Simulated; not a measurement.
Step 1 of the relaxation of Y on the Zr site + Y on the Zr site + O vacancy in polar orthorhombic ZrO2, charge 0: positions (Å) and forces (eV/Å). These are PBE, PAW (plane waves to 420 eV) values and carry that method's errors. 2×2×2 shifted k-points, no spin polarisation. The relaxation began from host sites, with small random moves.

```
95
Lattice="10.6476 0.0000 0.0000 0.0000 10.1959 0.0000 0.0000 0.0000 10.2564" Properties=species:S:1:pos:R:3:forces:R:3 pbc="T T T"
Y      0.1488     1.4021     1.2953    1.0999    0.0937    1.0066
Zr     2.5234     1.3139     3.8572   -0.8438    1.5505   -0.0998
Y      2.8312     3.6836     1.3244   -0.1213    1.1431   -0.1529
Zr     5.1643     3.7475     3.9006   -1.2433    0.1431   -0.3228
O      0.7742     0.3173     3.1233   -0.6149   -1.3018    0.9785
O      1.2069     2.7184     0.1150   -0.4590    0.4145   -3.1231
O      1.4814     2.7626     2.5785   -1.9039   -1.7613    2.6992
O      1.9720     0.2845     0.6037   -0.4138   -0.4523   -0.7931
O      3.3834     4.7612     3.1557    0.6436    1.1450    1.8488
O      3.8458     2.3180     0.0398    1.7840   -1.1872   -0.9159
O      4.1060     2.3396     2.6677    1.3022   -0.9914   -0.0352
O      4.5979     4.7711     0.5907    1.7494    0.7935   -0.9321
Zr     0.1685     1.3537     6.4506    0.3060    1.1144   -0.4207
Zr     2.5414     1.3454     9.0632   -0.3722    0.9351    0.0746
Zr     2.8262     3.7348     6.4610   -0.3455   -0.1076   -0.3335
Zr     5.1657     3.7497     9.0256   -0.6667    0.1257    0.4864
O      0.6814     0.3355     8.3210   -0.2441   -0.4945    0.4953
O      1.1969     2.7284     5.1781   -0.0982   -0.2439   -0.0254
O      1.4343     2.6854     7.7104    0.3867    0.0108    0.5584
O      1.9324     0.3358     5.7114    0.1073   -0.3915    0.3405
O      3.3838     4.7673     8.2676    0.0200    0.0439   -0.0149
O      3.8580     2.3760     5.1796    0.2020   -0.1735    0.3463
O      4.1151     2.3793     7.7453    0.2343   -0.1095   -0.1072
O      4.6055     4.7669     5.7208    0.1884    0.1230    0.1301
Zr     0.1634     6.4452     1.3246    1.6427   -1.4644    0.3163
Zr     2.5005     6.4593     3.8996    0.0604   -1.3754   -0.7045
Zr     2.8591     8.8462     1.3784   -0.3013   -0.6468   -0.7538
Zr     5.1583     8.8383     3.9017   -0.3077   -0.1833    0.0144
O      0.7131     5.4272     3.1463   -0.2090    0.3264   -0.0918
O      1.2015     7.8276     0.0478   -1.1120    1.0315   -0.2310
O      1.4585     7.8304     2.6140   -0.4256   -0.0342    0.0111
O      1.9362     5.4375     0.5833   -1.2941    2.3706   -1.1847
O      3.3562     9.8124     3.1357    0.7559    0.0676    0.5381
O      3.8702     7.4742     0.0620    0.0734    0.1226   -0.2592
O      4.1250     7.4682     2.6122    0.3793    0.1474    0.3439
O      4.6049     9.8561     0.5866    0.5397    0.2159    0.0175
Zr     0.1583     6.4459     6.4611    0.3874   -0.7682   -0.7319
Zr     2.5013     6.4536     9.0131    0.2704   -0.8904    1.3130
Zr     2.8326     8.8455     6.4585    0.0513    0.0564   -0.3284
Zr     5.1679     8.8414     9.0161   -0.5991   -0.3227    0.1405
O      0.7287     5.4319     8.2816   -0.2092    0.1786   -0.2510
O      1.2084     7.8181     5.1786   -0.2895    0.2515    0.1400
O      1.4642     7.8168     7.7452   -0.6745    0.6217    0.1395
O      1.9375     5.4344     5.7055   -0.0610    0.0594    0.3746
O      3.3875     9.8606     8.2694   -0.0347   -0.0695   -0.0684
O      3.8615     7.4643     5.1784    0.2613    0.2661    0.1808
O      4.1168     7.4749     7.7410    0.1869    0.0396   -0.0392
O      4.5940     9.8607     5.7128    0.0550   -0.0208   -0.1277
Zr     5.4944     1.3507     1.3274   -1.4799    0.6835    0.3321
Zr     7.8270     1.3542     3.8856   -0.3482    1.1529    0.7354
Zr     8.1408     3.6867     1.3485   -0.1358    1.2991    0.1226
Zr    10.4723     3.7034     3.8502    1.3904    0.7006    0.3885
O      6.0433     0.3265     3.1555    0.2011   -0.1182   -0.0585
O      6.5197     2.7203     0.0565    0.1795   -0.2730    0.0201
O      6.7842     2.7181     2.6147    0.0664   -0.3282    0.1329
O      7.2567     0.3303     0.5793    1.6287   -0.8431    0.1553
O      8.7084     4.7733     3.1427   -0.3325    0.3247    0.0644
O      9.1526     2.3908     0.0996   -0.6052   -0.9040   -1.2674
O      9.4826     2.4159     2.6355   -1.9112   -0.1427    0.4266
O      9.9430     4.7140     0.6081   -0.3355    0.6048   -0.0466
Zr     5.4780     1.3525     6.4574   -0.2330    0.5341   -0.0561
Zr     7.8245     1.3520     9.0301   -0.6285    1.4965   -1.0086
Zr     8.1544     3.7369     6.4546    0.1581   -0.0260   -0.1113
Zr    10.4793     3.7937     9.0536    0.9528   -0.9898    0.2186
O      6.0499     0.3261     8.2821    0.2307    0.1159    0.0488
O      6.5240     2.7286     5.1916    0.1812   -0.1762   -0.0422
O      6.7831     2.7271     7.7391    0.1211   -0.2771    0.2887
O      7.2562     0.3345     5.7092    0.2621   -0.3079   -0.0064
O      8.7000     4.7613     8.2777   -0.0021    0.2896    0.1282
O      9.1898     2.3796     5.1893   -0.1696   -0.3573   -0.1097
O      9.4496     2.3665     7.7519   -0.2494   -0.0782    0.3498
O      9.9309     4.7687     5.7053   -0.1744    0.1958    0.2858
Zr     5.4858     6.4447     1.3256   -0.8096   -1.0450   -0.3373
Zr     7.8218     6.4573     3.9013    0.0782   -0.9135   -0.0524
Zr     8.1534     8.8446     1.3227   -3.1023   -2.2298    1.8357
Zr    10.4799     8.8373     3.9002    1.2743    0.2505    0.2336
O      6.0390     5.4253     3.1436    0.4401    0.3907    0.1403
O      6.5227     7.8296     0.0507    0.6619    0.3247    0.1184
O      6.7829     7.8186     2.6120    0.7783    0.7697   -0.5634
O      7.2641     5.4355     0.5910    0.4799   -0.0531   -0.2233
O      8.7139     9.9172     3.1208    0.5682   -0.9176   -1.5404
O      9.1915     7.4748     0.0630    0.4569    2.1018    0.4924
O      9.4363     7.4683     2.6232   -0.2235    0.8429   -0.3008
Zr     5.4889     6.4481     6.4503   -0.3317   -0.3346    0.0884
Zr     7.8302     6.4491     9.0182   -0.8475   -0.6864   -0.0352
Zr     8.1506     8.8402     6.4664   -0.3192   -0.0624   -0.5459
Zr    10.5222     8.8580     8.9781    1.4014   -2.3705   -2.1482
O      6.0469     5.4206     8.2767    0.3056    0.3984   -0.0994
O      6.5248     7.8273     5.1915    0.1492    0.0925   -0.2166
O      6.7844     7.8238     7.7391    0.1963   -0.0059    0.1611
O      7.2692     5.4258     5.7189   -0.0358    0.2170   -0.1139
O      8.7106     9.8696     8.2700    0.5580   -0.1669    1.1936
O      9.1876     7.4791     5.1860   -0.1537    0.1307    0.0492
O      9.4461     7.4622     7.7510    0.1624    0.5443    0.3403
O      9.9292     9.8649     5.7041   -0.2970   -0.2545    0.0866
```

The cell's energy here lies 3.64 eV above the relaxed end, reached after 6 steps.
